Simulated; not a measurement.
# The (110) surface of zinc-blende BN in its 1x1 cell (cut with top plane B + N, bottom plane B + N), outermost plane spacing 1.28 Å in the ideal cut

These are PBE (plane waves to 420 eV, PAW) values and carry that method's errors.

Model: 20-atom slab, B10N10, 11.5 Å thick at the start, 10x7x1 mesh, Fermi-Dirac 0.025 eV, dipole correction, all atoms relaxed; start symmetry kept, larger cells not searched; no spin, no spin-orbit, no U.

```yaml
surface energy (mean of both faces): 2.77 J/m²
surface_energy_before_relaxation: 4.63 J/m²
ionisation potential (bulk valence edge below the top vacuum level): 7.03 eV
electron affinity (the ionisation potential less the bulk band gap): 2.57 eV
energy_released_by_relaxation: 2.16 eV
cost: about 4 core-minutes (a rough figure)
```
